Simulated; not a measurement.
Consider this model of liquid or glassy (it is in mid-quench) Zr$_{20}$O$_{43}$La$_{2}$. The frame is taken from the quench, at a set temperature of 2392 K (mean kinetic temperature of the ramp that ends there 2550 K), run with the CHGNet potential and a short-range wall. O atoms were pushed apart under 1.9 Å during the dynamics, to hinder bonds among them. The volume is set by the preparation, not predicted. It is a model cell: composition and starting density were chosen by hand, and all elements were melted together. The stretch lasted under a few ps.

```xyz
65
Lattice="9.4866 0.0000 0.0000 0.0000 9.4866 0.0000 0.0000 0.0000 9.4866" Properties=species:S:1:pos:R:3 pbc="T T T"
Zr     8.1309     4.8019     5.1462
Zr     7.9520     0.6017     0.8757
Zr     5.9206     7.3451     5.0595
Zr     9.2860     1.3246     6.4868
Zr     5.3112     0.0953     8.0663
Zr     4.6092     1.0955     1.5939
Zr     1.3755     4.9771     3.8200
Zr     3.5815     1.5387     5.3988
Zr     8.0103     7.7918     7.9397
Zr     1.2877     7.0899     0.4254
Zr     8.4269     6.9822     2.4721
Zr     4.2269     3.8280     3.4648
Zr     3.4352     4.4280     0.1174
Zr     2.0787     7.9552     6.1641
Zr     5.4732     6.6751     0.5886
Zr     6.0030     3.5966     7.4459
Zr     3.4104     7.5863     2.8850
Zr     1.7508     0.6982     9.3076
Zr     6.6953     1.5750     4.5071
Zr     9.3730     4.1082     8.2777
O      7.6300     8.0150     1.2363
O      0.1639     8.5635     0.0919
O      3.0368     8.8882     4.3080
O      8.3465     5.7021     7.3928
O      2.6614     9.2291     1.6016
O      7.6383     0.4579     8.4256
O      8.5443     1.7914     4.5478
O      9.3044     3.5553     6.2730
O      1.7772     5.1219     8.9156
O      2.0418     2.8646     4.9401
O      5.7783     1.6464     0.0461
O      8.9266     9.0895     2.6952
O      5.2217     8.7126     0.6555
O      3.9480     3.6777     7.7873
O      2.0023     8.3119     8.2197
O      3.3611     6.6966     0.6351
O      4.2319     6.9283     6.0031
O      8.9933     5.9223     0.3762
O      5.0691     2.7233     5.4885
O      7.5262     3.5582     8.8768
O      6.4111     5.9118     1.9788
O      4.7664     1.5419     3.7049
O      5.2398     8.0092     3.0423
O      5.0854     3.2957     1.7254
O      1.2990     0.3027     5.4166
O      2.8858     2.3605     0.7447
O      8.0616     6.7893     4.7237
O      6.7963     3.4906     3.7045
O      6.2846     9.2111     5.4579
O      6.4295     5.2496     6.0444
O      1.0981     6.6270     2.3735
O      6.5689     1.0332     2.2842
O      1.0225     2.1302     7.9821
O      5.8876     7.8302     7.9602
O      3.6043     0.3153     6.9657
O      2.4348     4.5246     2.3540
O      5.4643     5.3749     8.7581
O      1.1272     6.3675     5.4085
O      0.2324     1.8422     0.9645
O      3.6760     5.7033     3.9474
O      8.9849     4.8659     2.8957
O      6.9114     2.1418     6.6977
O      9.2083     8.6602     6.6647
La     0.9298     1.0244     3.0334
La     7.6770     3.8658     1.6946
```

All values below come from PBE, scalar-relativistic without spin-orbit coupling (plane waves to 420 eV, PAW). Sampling: the zone centre alone; Fermi-Dirac width 0.1 eV; no spin polarisation.

Task: What static pressure (without the ions' kinetic part) does the frame have on this sampling and cutoff?

Result: 3.24 GPa

Task: Which atoms bear the largest forces, and how large is the r.m.s. force component?

Result: O21 (6.22 eV/Å along [-0.61, 0.20, -0.77]), O61 (5.23 eV/Å along [0.49, 0.14, 0.86]), La65 (5.15 eV/Å along [-0.74, -0.41, -0.53]), Zr16 (4.97 eV/Å along [-0.65, 0.73, 0.18]), Zr15 (4.90 eV/Å along [-0.01, 0.96, -0.26]), Zr10 (4.84 eV/Å along [0.36, -0.86, -0.36]), O42 (4.58 eV/Å along [-0.79, -0.12, -0.60]), O41 (4.46 eV/Å along [0.55, -0.49, 0.68]). The r.m.s. component is 1.67 eV/Å.
